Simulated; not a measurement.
For Ca2ZnN2 (I4/mmm, No. 139), PBE (PAW) gives:

```
Quantity              Result
------------------  --------
lattice constant a   3.595 Å
c axis length       12.586 Å
```

Question: What does r²SCAN-D4 (PAW) give for the same quantities?

Answer: 
- lattice constant a: 3.558 Å (falls by 1.0 %)
- lattice parameter c: 12.480 Å (shrinks by 0.8 %)

Changes are worked out from the printed values.

Unless a cell is named, each level is at its own relaxed cell (PBE 16.27, r²SCAN-D4 15.80 Å³/atom).

The program's density-functional and Hartree–Fock values are scalar-relativistic unless marked +SOC, with PAW data made under PBE.
